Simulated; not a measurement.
**The (110) surface of rock-salt CaO in its 1x1 cell (cut with top plane Ca + O, bottom plane Ca + O), outermost plane spacing 1.71 Å in the ideal cut**

All values below come from HSE06, at the PBE geometry (plane waves to 420 eV, PAW).

Model: 16-atom slab, Ca8O8, 12.0 Å thick at the start, 5x3x1 mesh, Fermi-Dirac 0.025 eV, dipole correction, single point; on the structure that PBE left under its start's symmetry; no spin, no spin-orbit, no U.

| Quantity | Result |
|---|---|
| surface energy (mean of both faces) | 1.60 J/m² |
| ionisation potential (bulk valence edge below the top vacuum level) | 5.00 eV |
| electron affinity (the ionisation potential less the bulk band gap) | -0.33 eV |
| cost | about 15 core-minutes (a rough figure) |
